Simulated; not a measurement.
KCl, response to strain

Take KCl in the rock salt structure (space group Fm-3m, No. 225; a = 6.243 Å) as the base. Axes: x, y, z lie along the cube axes.

Strains are applied to the cell and any free atomic positions relax; under biaxial strain the out-of-plane vector relaxes too.

Level of theory: PBEsol (PAW; 420 eV plane waves; scalar-relativistic without spin-orbit coupling).

Notes on the quantities. energy relative to the base: free energy F.

```json
[
 {"biaxial strain, plane normal [111], relaxed out of plane (%)": "-2.5", "energy relative to the base (meV/atom)": "3.3"},
 {"biaxial strain, plane normal [111], relaxed out of plane (%)": "-2.08", "energy relative to the base (meV/atom)": "2.3"},
 {"biaxial strain, plane normal [111], relaxed out of plane (%)": "-1.67", "energy relative to the base (meV/atom)": "1.5"},
 {"biaxial strain, plane normal [111], relaxed out of plane (%)": "-1.25", "energy relative to the base (meV/atom)": "?"},
 {"biaxial strain, plane normal [111], relaxed out of plane (%)": "-0.83", "energy relative to the base (meV/atom)": "0.4"},
 {"biaxial strain, plane normal [111], relaxed out of plane (%)": "-0.42", "energy relative to the base (meV/atom)": "0.1"},
 {"biaxial strain, plane normal [111], relaxed out of plane (%)": "0", "energy relative to the base (meV/atom)": "0.0"}
]
```

Q: Fit ΔE = Aε² + Bε³ (ε in %) to the rows shown and predict the withheld row.

A: Least squares on the printed values gives A = 0.564 and B = 0.015 meV/atom (largest residual 0.0 meV/atom); this predicts 0.9 meV/atom, and the run gives 0.8 meV/atom, in agreement.

No phonon test of stability was made.
